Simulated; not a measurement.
The parent structure is Nb in the bcc (W type) structure (space group Im-3m, No. 229; a = 3.304 Å; relaxed with 0.1 eV smearing). Axes: x, y, z lie along the cube axes.

Method: r2SCAN, without spin-orbit coupling.

Base values:

```
Property    Value
--------  -------
Pressure  0.0 GPa
```

Now apply this change: uniaxial strain ε_zz = −0.50 %, all other strain components held at zero, atoms relaxed at fixed cell.

Problem. Predict the new energy relative to the base.

Solution. The energy grows by 0.4 meV/atom.

Problem. Estimate the effect on the pressure.

Solution. The pressure (mean of the normal stresses, compression positive) goes from zero to 0.9 GPa.

Stability against distortions was not tested. The final runs are not spin-polarised.
